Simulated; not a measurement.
Step 1 of the relaxation of Sb on the Zn site in zinc-blende ZnSe, charge +1: positions (Å) and forces (eV/Å). Method: PBE, PAW (plane waves to 420 eV). 2×2×2 shifted k-points, no spin polarisation. The relaxation began from the geometry relaxed at the charge before, with small random moves. Other starts of this defect can end lower.

```
64
Lattice="11.4690 0.0000 0.0000 0.0000 0.0000 -11.4690 0.0000 11.4690 0.0000" Properties=species:S:1:pos:R:3:forces:R:3 pbc="T T T"
Sb    -0.0154    -0.0035    -0.0336    0.2501    0.1802    0.1583
Zn     0.0672     2.9490    -2.9538   -0.2070   -0.1022    0.1402
Zn     2.9473     2.9466    -0.0747   -0.0999   -0.0995    0.2050
Zn     2.9483     0.0622    -2.9508   -0.1600   -0.1932    0.1310
Se     1.4321     4.3199    -1.4377    0.0571    0.0139   -0.0577
Se     1.4317     1.4374    -4.3177    0.0698    0.0149   -0.0309
Se     4.3190     1.4320    -1.4411    0.0124    0.0574   -0.0371
Se     4.3084     4.3015    -4.3094   -0.0037    0.0322    0.0139
Zn    -0.0034     5.7334    -0.0055    0.0046    0.0214    0.0235
Zn    -0.0706     8.5252    -2.9497    0.1749    0.0833    0.0828
Zn     2.9501     8.5172     0.0642   -0.1110    0.1231   -0.1667
Zn     2.8790     5.7276    -2.8843   -0.0203    0.0541    0.0294
Se     1.5448     9.8846    -1.5626    0.4449   -0.2699   -0.3633
Se     1.4456     7.1604    -4.3107   -0.0132   -0.0894   -0.0847
Se     4.3168     7.1531    -1.4460    0.0386   -0.0715   -0.0025
Se     4.3164    10.0268    -4.3145    0.0704   -0.0158   -0.0542
Zn    -0.0023     0.0042    -5.7388    0.0293   -0.0326    0.0165
Zn    -0.0653     2.9442    -8.5260    0.2152   -0.1062   -0.1401
Zn     2.8811     2.8837    -5.7358   -0.0482   -0.0415   -0.0401
Zn     2.9531    -0.0693    -8.5245   -0.1933    0.2107   -0.1259
Se     1.4465     4.3172    -7.1602   -0.0422    0.0390    0.0859
Se     1.5729     1.5789    -9.9165    0.1951    0.1436    0.2984
Se     4.3081     1.4463    -7.1601    0.1109   -0.0337    0.1027
Se     4.3142     4.3105   -10.0200    0.0864    0.0669   -0.0692
Zn     0.0039     5.7328    -5.7317   -0.0026    0.0372   -0.0264
Zn     0.0641     8.5180    -8.5250   -0.0929    0.1086   -0.0873
Zn     2.8822     8.5898    -5.7351   -0.0446    0.0424    0.0311
Zn     2.8776     5.7326    -8.5944    0.0014   -0.0108   -0.0126
Se     1.4337    10.0329    -7.1500    0.0614   -0.0340    0.0084
Se     1.4404     7.1490   -10.0363   -0.0117   -0.0406    0.0357
Se     4.3057     7.1703    -7.1673   -0.0154   -0.0587    0.0147
Se     4.3175    10.0315   -10.0305    0.0545   -0.0299   -0.0338
Zn     5.7375     0.0028    -0.0063   -0.0443   -0.0251    0.0382
Zn     5.7359     2.8830    -2.8799    0.0297   -0.0439    0.0234
Zn     8.5205     2.9446     0.0706    0.0964   -0.0871   -0.1738
Zn     8.5187    -0.0656    -2.9507    0.1251    0.1918    0.1034
Se     7.1613     4.3087    -1.4450   -0.0863    0.0922    0.0103
Se     7.1549     1.4485    -4.3167   -0.0457   -0.0280   -0.0629
Se     9.8923     1.5734    -1.5529   -0.3543    0.3157   -0.4717
Se    10.0237     4.3165    -4.3159   -0.0038    0.0416   -0.0549
Zn     5.7347     5.7296    -0.0050    0.0179    0.0081    0.0455
Zn     5.7368     8.5872    -2.8763   -0.0398    0.0298   -0.0003
Zn     8.5261     8.5206    -0.0723    0.1133    0.1507    0.2406
Zn     8.5877     5.7404    -2.8790    0.0408   -0.0764    0.0261
Se     7.1483    10.0360    -1.4364    0.0231   -0.0570   -0.0282
Se     7.1704     7.1634    -4.3023   -0.0385    0.0329   -0.0305
Se    10.0309     7.1543    -1.4421   -0.0186   -0.0510   -0.0073
Se    10.0336    10.0316    -4.3242   -0.0591    0.0048    0.0032
Zn     5.7404    -0.0015    -5.7383   -0.0375    0.0438   -0.0027
Zn     5.7398     2.8765    -8.5871   -0.0632   -0.0191   -0.0310
Zn     8.5879     2.8799    -5.7433    0.0639   -0.0402    0.0742
Zn     8.5217     0.0724    -8.5216    0.1353   -0.1946   -0.1406
Se     7.1710     4.3001    -7.1667   -0.0481    0.0340   -0.0028
Se     7.1482     1.4370   -10.0381   -0.0077    0.0009    0.0753
Se    10.0383     1.4341    -7.1520   -0.0677    0.0732    0.0066
Se    10.0296     4.3159   -10.0381   -0.0017    0.0399    0.0619
Zn     5.7389     5.7385    -5.7381   -0.0057   -0.0058   -0.0039
Zn     5.7318     8.5879    -8.5870    0.0578    0.0474   -0.0446
Zn     8.5929     8.5866    -5.7379    0.0091    0.0365   -0.0262
Zn     8.5892     5.7268    -8.5922    0.0362    0.0623   -0.0354
Se     7.1593    10.0277    -7.1574   -0.0454   -0.0163    0.0305
Se     7.1600     7.1596   -10.0214   -0.0620   -0.0631   -0.0540
Se    10.0210     7.1588    -7.1621    0.0417   -0.1120    0.0787
Se     9.9539     9.9245    -9.9126   -0.5720   -0.3856    0.3076
```

The cell's energy here lies 0.15 eV above the relaxed end, reached after 4 steps.
